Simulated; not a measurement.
## BeF2 (P3₁21, No. 152)

Calculation: r²SCAN (plane waves, PAW).

Run with plane-wave cutoff 500 eV, 12×12×8 k mesh (along the axes of the cell as run), Fermi–Dirac smearing 0.05 eV, scalar-relativistic PAW data made under PBE.

Cell: relaxed at this level.

```json
{
 "equilibrium_volume_per_atom": "10.82 Å³/atom",
 "lattice_parameter_a": "4.678 Å",
 "lattice_parameter_c": "5.137 Å",
 "band_gap": "9.43 eV (on the SCF k mesh)"
}
```

Computed values are for the static lattice.

The program is a code for electronic structure.
